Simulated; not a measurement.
Voigt–Reuss–Hill bulk modulus of corundum Ga2O3 (metastable phase) at several levels of theory

No measured bulk modulus is given here.

```csv
level (code),value (GPa),cell (Å³/atom)
LDA,239,9.41
PBE,200,10.06
PBEsol,230,9.61
r²SCAN,235,9.64
```

Values are at the level's own equilibrium cell; PBEsol is at the measured cell, which is compressed relative to PBEsol's own equilibrium, so its value is higher than it would be at its own cell. Cutoffs differ between the levels. The program's density-functional and Hartree–Fock values are scalar-relativistic unless marked +SOC, with PAW data made under PBE.

The program is a first-principles code.
